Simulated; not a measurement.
The slab is Si(111) 1x1 surface, 6 top atoms, 3 bilayers, bottom bilayer H-capped and fixed, every top atom capped by H; cell 11.5 x 6.6 Å; two neighbouring H replaced by OH; about 9 Å thick over its heavy atoms, 18 atoms held. Computed with PBE-D3(BJ) (plane waves to 420 eV, PAW). k mesh 1 x 2 x 1. The slab states were run without spin polarisation. No Hubbard U. Slab thickness, cell and mesh are as stated and are not converged limits. Each barrier is the saddle point's height over the relaxed start (climbing-image NEB, finished by a saddle search where needed); no vibrational corrections are included. A partial Hessian shows a single imaginary mode at the top, within the atoms moved. The relaxed ends are local minima reached from one prepared geometry each.

The reaction: the surface fragment of TiCl4 exchanges a second ligand with a neighbouring O-H group, starting from the surface left by an earlier step (TiCl4 exchanges a ligand with a surface O-H group and HCl forms), after HCl has left.

Start:

```
atom    x (Å)  y (Å)   z (Å)
------  -----  -----  ------
Si(1)   1.909  3.345   9.557
O(46)   5.782  3.340  11.117
O(48)   1.769  3.346  11.216
H(49)   2.501  3.661  11.779
Ti(a0)  5.799  3.320  12.871
Cl(a2)  5.819  1.221  13.524
Cl(a3)  3.927  4.332  13.515
Cl(a4)  7.581  4.401  13.567
```

End:

```
atom     x (Å)  y (Å)   z (Å)
------  ------  -----  ------
Si(1)    2.008  3.327   9.470
O(46)    5.320  3.465  11.134
O(48)    2.418  3.259  11.109
H(49)    1.204  4.846  13.420
Ti(a0)   3.860  3.287  12.180
Cl(a2)   4.066  1.440  13.347
Cl(a3)  -0.069  4.668  13.206
Cl(a4)   3.567  4.915  13.663
```

Q: Give the geometry at the top of the path.

A: 
```
atom    x (Å)  y (Å)  z (Å)
------  -----  -----  -----
Si(1)    2.01   3.38   9.48
O(46)    5.17   3.30  11.07
O(48)    2.36   3.51  11.13
H(49)    1.67   4.08  12.10
Ti(a0)   3.93   3.60  12.33
Cl(a2)   3.92   1.81  13.58
Cl(a3)   1.65   4.69  13.42
Cl(a4)   4.99   5.22  13.41
```
It lies 0.76 eV over the start.
